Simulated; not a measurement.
# The (100) surface of tetragonal BaTiO3 in its 1x1 cell (cut with top plane Ba + O, bottom plane Ba + O), relaxed from an ideal cut (the real face may reconstruct), outermost plane spacing 1.99 Å in the ideal cut (one of several cuts of this face), with 1 Ba, 1 O a cell over the bulk's ratio

Method: HSE06, at the PBE geometry (plane waves to 420 eV, PAW).

Slab: 17 atoms, Ba4O10Ti3, 12.0 Å thick at the start; k 4x4x1, smearing 0.025 eV, dipole-corrected; single point; on the structure that PBE left under its start's symmetry; no spin, no spin-orbit, no U.

The ionisation potential (bulk valence edge below the top vacuum level) is 3.80 eV, the gap of the slab on its k-mesh is 3.20 eV and the highest filled level below the top vacuum level comes out as 3.81 eV. The cost is around 9 core-minutes (rough).
